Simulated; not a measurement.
Start of a relaxation of (GaSb)11/(InAs)9 zinc blende (001) superlattice on GaSb:

```xyz
40
Lattice="4.3996 0.0000 0.0000 0.0000 4.3996 0.0000 0.0000 0.0000 61.7822" Properties=species:S:1:pos:R:3 pbc="T T T"
Ga     0.0000     0.0000     0.0000
Sb     2.1998     0.0000     1.5503
Ga     2.1998     2.1998     3.1006
Sb     0.0000     2.1998     4.6508
Ga     0.0000     0.0000     6.2011
Sb     2.1998     0.0000     7.7514
Ga     2.1998     2.1998     9.3016
Sb     0.0000     2.1998    10.8519
Ga     0.0000     0.0000    12.4022
Sb     2.1998     0.0000    13.9525
Ga     2.1998     2.1998    15.5027
Sb     0.0000     2.1998    17.0530
Ga     0.0000     0.0000    18.6033
Sb     2.1998     0.0000    20.1536
Ga     2.1998     2.1998    21.7038
Sb     0.0000     2.1998    23.2541
Ga     0.0000     0.0000    24.8044
Sb     2.1998     0.0000    26.3547
Ga     2.1998     2.1998    27.9049
Sb     0.0000     2.1998    29.4552
Ga     0.0000     0.0000    31.0055
Sb     2.1998     0.0000    32.5558
In     2.1998     2.1998    34.0997
As     0.0000     2.1998    35.6372
In     0.0000     0.0000    37.1748
As     2.1998     0.0000    38.7124
In     2.1998     2.1998    40.2499
As     0.0000     2.1998    41.7875
In     0.0000     0.0000    43.3250
As     2.1998     0.0000    44.8626
In     2.1998     2.1998    46.4002
As     0.0000     2.1998    47.9377
In     0.0000     0.0000    49.4753
As     2.1998     0.0000    51.0129
In     2.1998     2.1998    52.5504
As     0.0000     2.1998    54.0880
In     0.0000     0.0000    55.6255
As     2.1998     0.0000    57.1631
In     2.1998     2.1998    58.7007
As     0.0000     2.1998    60.2382
```

Computed with PBE (plane waves to 420 eV, PAW). Spin–orbit coupling is left out. Its k-point mesh 7×7×1, Fermi–Dirac width 0.01 eV.

Held fixed: cell quantities a, b, angles; free forces relaxed under 0.02 eV/Å.

**Question.** What does it relax into, and how much energy is released?

**Answer.** The energy falls by 0.240 eV, and the end has space group Pmm2, which the start had and the run cannot lower.

```xyz
40
Lattice="4.3996 0.0000 0.0000 0.0000 4.3996 0.0000 0.0000 0.0000 61.7840" Properties=species:S:1:pos:R:3 pbc="T T T"
Ga     0.0000     0.0000    -0.0880
Sb     2.1998     0.0000     1.4615
Ga     2.1998     2.1998     3.0047
Sb     0.0000     2.1998     4.5570
Ga     0.0000     0.0000     6.1052
Sb     2.1998     0.0000     7.6566
Ga     2.1998     2.1998     9.2059
Sb     0.0000     2.1998    10.7569
Ga     0.0000     0.0000    12.3065
Sb     2.1998     0.0000    13.8571
Ga     2.1998     2.1998    15.4069
Sb     0.0000     2.1998    16.9571
Ga     0.0000     0.0000    18.5072
Sb     2.1998     0.0000    20.0571
Ga     2.1998     2.1998    21.6077
Sb     0.0000     2.1998    23.1570
Ga     0.0000     0.0000    24.7083
Sb     2.1998     0.0000    26.2567
Ga     2.1998     2.1998    27.8094
Sb     0.0000     2.1998    29.3563
Ga     0.0000     0.0000    30.9125
Sb     2.1998     0.0000    32.4461
In     2.1998     2.1998    34.2243
As     0.0000     2.1998    35.7572
In     0.0000     0.0000    37.3028
As     2.1998     0.0000    38.8346
In     2.1998     2.1998    40.3751
As     0.0000     2.1998    41.9084
In     0.0000     0.0000    43.4475
As     2.1998     0.0000    44.9817
In     2.1998     2.1998    46.5200
As     0.0000     2.1998    48.0550
In     0.0000     0.0000    49.5928
As     2.1998     0.0000    51.1285
In     2.1998     2.1998    52.6657
As     0.0000     2.1998    54.2023
In     0.0000     0.0000    55.7387
As     2.1998     0.0000    57.2766
In     2.1998     2.1998    58.8109
As     0.0000     2.1998    60.3620
```
